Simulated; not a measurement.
Lattice thermal conductivity of InP in the zinc blende structure at 300 K from the phonon Boltzmann equation with three-phonon and isotope scattering (plane waves, PAW). Reference run: PBEsol, third-order constants from a 54-atom supercell out to 5.4 Å, harmonic mesh 6×6×6, k mesh 6×6×6, scattering mesh 15×15×15. Dynamical quadrupoles are not included in the interpolation of the phonons between the solved wave vectors. Unless called populations, κ holds the coherence term between modes besides the Boltzmann populations.

```
run                highest ν (THz)  κ (W/m/K)
-----------------  ---------------  ---------
PBEsol, reference            10.10         91
LDA                          10.33          …
PBE                           9.72         91
r2SCAN                       10.22         98
```

Problem. Complete the blanks.

Solution. 
- LDA, κ (W/m/K): 98

The PAW data sets were generated under PBE and serve the other functionals too.

The program is a first-principles code.
